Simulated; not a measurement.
Antifluorite Na2S, treated with G0W0@PBEsol (hard PAW, contour deformation, complete-basis limit).

Numerical settings: largest k mesh 8×8×8 (not extrapolated in the mesh).

The cell has the measured lattice: a = b = c = 6.526 Å, α = β = γ = 90.00°.

Task: Estimate the band gap that the calculation returns.

Result: 
- band gap = 4.19 eV (direct)

Note: cell and atoms aren't relaxed at this level; the gap holds a correction of +0.19 eV to the complete basis.

The computed numbers hold no vibrational or temperature effects.
